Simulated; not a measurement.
ZnS under load (space group F-43m), the program with PBE with spin-orbit coupling, rigid bands. Condition of this run: hydrostatic pressure of 1 GPa (compression positive) (the target of the relaxation). Band gap 2.26 eV, N_c = 2.06e18 cm⁻³ and N_v = 4.95e19 cm⁻³ at 300 K, conductivity masses of 0.191 mₑ (electrons) and 0.848 mₑ (holes). Take k_BT = 0.02585 eV.

Question: What thermal injection velocity √(2k_BT/πm) limits a ballistic channel?

Answer: 1.23e7 cm/s for electrons and 5.84e6 cm/s for holes, a ratio of √(m_h/m_e) = 2.11, for dilute carriers.

Question: A film of it is 3 nm thick. Estimate the confinement energies in an infinite well.

Answer: ħ²π²/(2m t²) = 0.376 eV·nm²/(m/mₑ × t²) gives 219 meV for electrons and 49.3 meV for holes, so the gap would widen to about 2.53 eV. Finite barriers and nonparabolic bands lower this, and with several valleys or bands the heaviest mass along the normal sets the lowest level, not this average.

Question: Find the intrinsic carrier density and the intrinsic Fermi level.

Answer: n_i = √(N_c N_v) exp(−E_g/2k_BT) = 1.01e19 × exp(−43.71) = 1.0e0 cm⁻³. The level lies (k_BT/2) ln(N_v/N_c) = 41 meV from mid-gap (positive towards the conduction band). Each 0.1 eV added to the gap lowers n_i by a factor of 6.9.

Rigid bands with the computed gap; masses take one relaxation time for all states. Geometry: cell and atoms relaxed with PBEsol.
